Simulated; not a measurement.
**Antifluorite K2S: smallest direct gap on the k points sampled by level of theory**

No measured value is used here.

```csv
level (code),value (eV)
LDA,(withheld)
PBE,2.60
B3LYP (VWN-RPA form),3.88
Hartree–Fock,9.20
G0W0@PBEsol,4.15 ± 0.004
```

Q: Fill in the missing entries.

A: 
- LDA, value (eV): 2.33

Computed values are for a static lattice.  A ± on a computed value is a rough bar: the spread of its extrapolation, a floor set from checks against published values, or a statistical error. Values are at the measured cell. Cutoffs and k meshes differ between the levels. The program's density-functional and Hartree–Fock values are scalar-relativistic unless marked +SOC, with PAW data made under PBE.
